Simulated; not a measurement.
## Ge, point defects

Take a 16-atom supercell of Ge in the diamond structure (space group Fd-3m, No. 227; a = 5.7617 Å) at its relaxed geometry as the base.

One neutral defect a cell, atoms relaxed at fixed cell.

All numbers come from PBE (PAW; 420 eV plane waves; without spin-orbit coupling).

```json
[
 {"variant": "perfect supercell", "pressure": "0.0 GPa", "largest displacement of a host atom from its site in the perfect cell": "–"},
 {"variant": "Cd on a Ge site", "pressure": "___", "largest displacement of a host atom from its site in the perfect cell": "___"},
 {"variant": "Ge vacancy", "pressure": "-1.2 GPa", "largest displacement of a host atom from its site in the perfect cell": "0.09 Å"},
 {"variant": "Ge interstitial (started 2.35 Å from the nearest host atom), symmetric start", "pressure": "3.8 GPa", "largest displacement of a host atom from its site in the perfect cell": "0.92 Å"},
 {"variant": "Si on a Ge site", "pressure": "-0.7 GPa", "largest displacement of a host atom from its site in the perfect cell": "___"}
]
```

Problem. What belongs in the blanks?

Solution. 
- Cd on a Ge site, pressure: 1.6 GPa
- Cd on a Ge site, largest displacement of a host atom from its site in the perfect cell: 0.07 Å
- Si on a Ge site, largest displacement of a host atom from its site in the perfect cell: 0.03 Å

The cell is small, so the values are those of an ordered compound at a high defect concentration; dilute-limit values will differ. Defects with a symmetric start kept the site's symmetry and may sit on a saddle; the others started slightly shaken. All final runs are without spin polarisation.
